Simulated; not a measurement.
**By hand: energy of one form of C over another**

We look at the energy of one form of C over another. The value is E(A) − E(B), in meV per atom.

A: C (P6/m), 24 atoms in the cell; this is a hexagonal bundle of (6,6) armchair carbon nanotubes, one tube per cell, with the tube axis along the short lattice vector. The packing was built by hand, not taken from a measured crystal.
```xyz
24
Lattice="0.0000 0.0000 2.4684 11.3299 0.0000 0.0000 -5.6649 9.8120 0.0000" Properties=species:S:1:pos:R:3 pbc="T T T"
C      4.0978    -0.1256     0.0000
C      3.8990     1.2822     0.0000
C      3.6167     1.9427     1.2342
C      2.7341     3.0574     1.2342
C      2.1577     3.4860     0.0000
C      0.8391     4.0177     0.0000
C      0.1259     4.1035     1.2342
C     -1.2808     3.8965     1.2342
C     -1.9401     3.6116     0.0000
C      8.2700     2.7356     0.0000
C      7.8391     2.1608     1.2342
C      7.3150     0.8391     1.2342
C      7.2321     0.1256     0.0000
C      1.7659     8.5298     0.0000
C      2.0483     7.8693     1.2342
C      2.9308     6.7545     1.2342
C      3.5073     6.3260     0.0000
C      4.8258     5.7943     0.0000
C      5.5390     5.7085     1.2342
C      6.9457     5.9154     1.2342
C     -3.7248     6.2004     0.0000
C     -2.6051     7.0764     0.0000
C     -2.1742     7.6512     1.2342
C     -1.6501     8.9729     1.2342
```

B: C (graphite, P6₃/mmc), 4 atoms in the cell. Conventional cell: a = b = 2.465 Å, c = 6.742 Å, α = β = 90.00°, γ = 120.00°.

The program with PAW potentials; structures come from PBE+D3(BJ) relaxations, nuclei static, no net charge. The program runs with its default PAW set. Other levels take these structures. The lattices are those relaxed with PBE+D3(BJ), so at other levels the solids can be strained. Larger cells are relaxed from a start prepared with the learned potential CHGNet, on a coarser mesh till forces fall under 0.03 eV/Å, which some starts already meet. A dispersion term (D3(BJ), or D4 for r2SCAN) was computed beside these levels and is taken off wherever the name lacks it. No phonons were computed, so the higher form may be unstable once its symmetry is let go.

Total energies of the cells in eV, at zero smearing width. They compare only within one column; the weights balance every element.

| cell | atoms | weight | r2SCAN |
|---|---|---|---|
| A: C (P6/m) | 24 | +1 | -6036.75948 |
| B: C (graphite) | 4 | −6 | -1006.66207 |

r2SCAN: (-6036.75948) − 6 × (-1006.66207) = 3.213 eV; dividing by 24 atoms gives 134 meV/atom.

What follows from the r2SCAN value: Against the thermal energy at 300 K, k_BT = 25.9 meV, the difference of 133.9 meV per atom is 5.2 k_BT. To turn the order at 1000 K, where k_BT = 86.2 meV, the higher one would need 1.6 k_B per atom more entropy.
